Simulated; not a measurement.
Band structure of Cs (Fm-3m, 1 atom in the cell).

```xyz
1
Lattice="0.0000 3.9483 3.9483 3.9483 0.0000 3.9483 3.9483 3.9483 0.0000" Properties=species:S:1:pos:R:3 pbc="T T T"
Cs     0.0000     0.0000     0.0000
```

Method of the run: PBE, PAW files (plane waves).

Settings: kpoints.mp_grid.grid = 10 10 10; hamiltonian.xc = pbe; hamiltonian.pseudopotentials = {kind: paw} (the program's default PAW files); scf.occupations.method = gaussian; scf.occupations.width = 0.272 eV; kpoints.band_path.npoints = 8.

The starting cell comes from a database of computed structures (which also holds hypothetical and non-ambient phases and stackings), without a prior relaxation at this level.

Levels in eV from the Fermi level, bands 1 to 8:
```json
[
 {"point": "Γ", "1": "-23.88", "2": "-10.63", "3": "-10.63", "4": "-10.63", "5": "-1.60", "6": "2.42", "7": "2.42", "8": "2.42"},
 {"point": "X", "1": "-23.87", "2": "-10.73", "3": "-10.67", "4": "-10.67", "5": "0.32", "6": "1.09", "7": "1.34", "8": "3.80"},
 {"point": "W", "1": "-23.87", "2": "-10.70", "3": "-10.70", "4": "-10.67", "5": "0.79", "6": "1.18", "7": "1.18", "8": "1.98"},
 {"point": "K", "1": "-23.87", "2": "-10.72", "3": "-10.70", "4": "-10.66", "5": "0.67", "6": "0.93", "7": "1.27", "8": "2.92"},
 {"point": "L", "1": "-23.88", "2": "-10.74", "3": "-10.65", "4": "-10.65", "5": "0.00", "6": "0.71", "7": "2.28", "8": "2.28"},
 {"point": "U", "1": "-23.87", "2": "-10.72", "3": "-10.70", "4": "-10.66", "5": "0.67", "6": "0.93", "7": "1.27", "8": "2.92"}
]
```

Bands cross the Fermi level along this path, so the cell is metallic at this level.

Keys are those of the program.
